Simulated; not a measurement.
H2 on the (0001) surface of quartz-type GeO2 (a metastable polymorph) (every outer O closed by H; a constructed slab, bottom: O), one in a cell of 22 Å², energies for each. Energies are against H2(g), without zero-point or thermal terms; each row is named by its start (#2, #3: further inequivalent places of a kind).

Host crystal: quartz-type GeO2, with a band gap (PBE, scalar-relativistic without spin-orbit coupling).

The numbers are results of PBE with D3(BJ) dispersion (plane waves to 420 eV, PAW), not measurements.

Set-up: 20 atoms, 8.0 Å thick at the start with caps and adatoms under the adsorbate (thin: gaps and levels are the slab's own); mesh 5x5x1; 0.01 eV smearing; dipole correction on; 9 atoms held, the rest relaxed; each run with such symmetry as its start has; no spin, no spin-orbit, no U.

A negative adsorption energy means that the adsorbate is more stable on the surface than in its reference. Starts that drift may end in the same place. Heights count from the host atoms within 0.3 Å of the top one.

| starting site | E_ads (eV) | height (Å) | nearest host atom (Å) | bonded to | change of the vacuum step (eV) | lateral drift (Å) |
|---|---|---|---|---|---|---|
| top O | -0.04 | 2.72 | O 2.65 | none within bonding distance | 0.08 | 0.6 |
| top H | -0.04 | 2.87 | H 2.98 | none within bonding distance | -0.05 | 0.7 |
| top H #2 | -0.08 | 1.84 | H 2.84 | none within bonding distance | -0.06 | 2.2 |
